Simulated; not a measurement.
## Carrier properties of BaS₂ (C2/c)

Input:

```yaml
crystal:
  lattice:
    - [4.65660, -2.40377, -0.00740]
    - [4.65660, 2.40377, -0.00740]
    - [-4.25539, 0.00000, 8.03717]
  atoms:
    - { symbol: Ba, position: [0.14002, 0.85998, 0.25000] }
    - { symbol: Ba, position: [0.85998, 0.14002, 0.75000] }
    - { symbol: S, position: [0.48303, 0.19562, 0.97928] }
    - { symbol: S, position: [0.51697, 0.80438, 0.02072] }
    - { symbol: S, position: [0.80438, 0.51697, 0.52072] }
    - { symbol: S, position: [0.19562, 0.48303, 0.47928] }
```

All values below come from PBE, rigid bands (plane waves, PAW, scalar-relativistic). Condition of this run: functional PBE, cell relaxed with it. Geometry: cell and atoms relaxed with PBE.

| Item | Result |
|---|---|
| band gap | 1.55 eV |
| electron conductivity mass (300 K, dilute) | 0.23 (x), 0.78 (y), 8.5 (z) mₑ |
| hole conductivity mass (300 K, dilute) | 1.12 (x), 2.5 (y), 9.2 (z) mₑ |
| effective density of states N_c (300 K) | 6.5e19 cm⁻³ |
| effective density of states N_v (300 K) | 2.9e20 cm⁻³ |
| density-of-states mass, electrons | 1.89 mₑ |
| density-of-states mass, holes | 5.1 mₑ |
| Seebeck coefficient, n-type 1e19 cm⁻³, 300 K | -452 μV/K |
| best n-type power factor at 300 K for τ = 10 fs (best axis; densities from 1e16 to 1e21 cm⁻³ tried, whether or not they can be reached) | 165 μW/(cm·K²) at 3e20 cm⁻³ |
| Seebeck coefficient, p-type 1e19 cm⁻³, 300 K | 494 μV/K |
| best p-type power factor at 300 K for τ = 10 fs (best axis; densities from 1e16 to 1e21 cm⁻³ tried, whether or not they can be reached) | 25 μW/(cm·K²) at 3e20 cm⁻³ |

Rigid bands; masses and Seebeck coefficients take one relaxation time τ for all states and one kind of carrier; polarons and phonon drag are left out. Spin-orbit coupling is left out; where it splits the top of the valence band, N_v and the p-type Seebeck coefficient come out somewhat high without it.

Formula and space group known from diffraction (Crystallography Open Database), not checked to be the room-temperature form: BaS2 (C2/c).
